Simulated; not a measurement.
The parent structure is AlNi in the CsCl type structure (space group Pm-3m, No. 221; a = 2.8935 Å; not spin-polarised; relaxed with 0.1 eV smearing). Axes: x, y, z lie along the cube axes.

Structures relaxed with PBE, PAW, 420 eV (no SOC).

Base:

Simulated powder pattern, Mo Kα, λ = 0.71073 Å (kinematic, ideal powder, no thermal factors, no anomalous dispersion; the 14 strongest lines at most, above 2 %, up to 2θ = 40°):

| 2θ (°) | I/Imax (%) | hkl |
|---|---|---|
| 14.11 | 22 | (100) |
| 20.00 | 100 | (110) |
| 24.56 | 6.0 | (111) |
| 28.44 | 17 | (200) |
| 31.88 | 7.2 | (210) |
| 35.02 | 33 | (211) |

One thing is altered: strain tensor (xx, yy, zz, yz, xz, xy) = (−2.75, +3.27, +0.37, −0.93, −0.23, +0.47) %, atoms relaxed at fixed cell.

After the change:

Simulated powder pattern, Mo Kα, λ = 0.71073 Å (kinematic, ideal powder, no thermal factors, no anomalous dispersion; the 14 strongest lines at most, above 2 %, up to 2θ = 40°):

```tsv
2θ (°)	I/Imax (%)	hkl
13.66	44	(010)
14.06	41	(001)
14.51	38	(100)
19.47	100	(0 1 -1)
19.83	95	(011)
19.89	94	(110)
20.07	92	(1 -1 0)
20.21	90	(1 0 -1)
20.30	89	(101)
27.52	35	(020)
28.33	32	(002)
29.26	29	(200)
35.13	30	(112)
35.55	29	(211)
```

The indices refer to the base's conventional cell; one index is shown for lines that coincide. The space group is now P-1 (No. 2).

No symmetry-breaking start was tried, so stability is untested. All final runs are without spin polarisation.
